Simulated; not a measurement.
**Report: wurtzite BP (P6_3mc), biaxial stress in the basal plane**

Cell and atoms are relaxed with PBEsol to each stress (compression positive); bands and masses by PBEsol with spin-orbit coupling, rigid bands (plane waves, PAW). Strains are changes of length against the unloaded cell.

```xyz
4
Lattice="3.1793 0.0000 0.0000 -1.5897 2.7534 0.0000 0.0000 0.0000 5.2744" Properties=species:S:1:pos:R:3 pbc="T T T"
B      1.5897     0.9178     2.6396
B      0.0000     1.8356     0.0024
P      1.5897     0.9178     4.6128
P      0.0000     1.8356     1.9755
```

```csv
stress (GPa),strain c (%),strain basal x (%),gap (eV),mₑ* c,mₑ* basal x,mₕ* c,mₕ* basal x
-2.00,-0.05,0.43,0.872,0.25,0.43,0.59,0.43
-1.00,-0.03,0.21,0.841,0.25,0.43,0.59,0.43
0,0,0,0.811,0.25,0.43,0.59,0.43
1.00,0.03,-0.21,0.781,0.25,0.42,0.60,0.43
2.00,0.05,-0.42,0.752,0.25,0.42,0.60,0.43
```

c is the normal of the loaded plane; basal y strains as basal x. Masses are conductivity masses at 300 K in electron masses.

Problem. From the two loads next to zero, find the biaxial modulus and the ratio of out-of-plane to in-plane strain.

Solution. Between -1.00 and 1.00 GPa the strain along basal x changes by -0.42 % and that along c by 0.06 %. The modulus is 2.00/0.0042 = 480 GPa and the ratio of the strains about -0.1 (PBEsol, atoms relaxed); the small strains along c, rounded to 0.01 %, allow no second figure.

Problem. How fast does the gap move on either side of zero load?

Solution. Under tension, (0.872 − 0.811) eV over -2.00 GPa = -30 meV/GPa, or about 14 eV per unit strain; under compression, (0.752 − 0.811) eV over 2.00 GPa = -30 meV/GPa, or about 14 eV per unit strain. The two slopes are equal as rounded; gaps are resolved to about 0.01 eV, which allows 10 meV/GPa, so these rows don't tell them apart.

Masses are those of dilute carriers in rigid bands with one relaxation time, without polarons. Third decimals of gaps are kept for the arithmetic. Every relaxation keeps the wurtzite phase (space group P6_3mc under this load), so a transition, a distortion that breaks the symmetry or fracture can't show.

BP (P6_3mc) is not the form stable at room temperature and pressure; it is a metastable, high-pressure, high- or low-temperature or hypothetical form.
